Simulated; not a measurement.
The parent structure is KBr in the rock salt structure (space group Fm-3m, No. 225; a = 6.549 Å). Axes: x, y, z lie along the cube axes.

Modification: tensile biaxial strain of 0.83 % in the plane normal to [111], as in epitaxy on a mismatched substrate; the out-of-plane cell vector and the atoms relax.

The values are results of PBEsol, PAW, 420 eV (no SOC), not measurements.

Problem. Give the band edges at the high-symmetry points of the new zone, measured from its valence-band maximum.

Solution. 
```tsv
point	valence edge (eV)	conduction edge (eV)
Γ	0.00	4.29
T	-0.41	6.44
H₂	-0.59	7.26
H₀	-0.59	7.26
L	-0.35	6.44
S₀	-0.35	6.43
S₂	-0.35	6.43
F	-0.30	5.70
```

The gap is 4.29 eV, direct at Γ.

Semilocal Kohn–Sham gaps tend to fall short of experiment. No phonon test of stability was made. k-point labels follow each cell's own Brillouin zone.
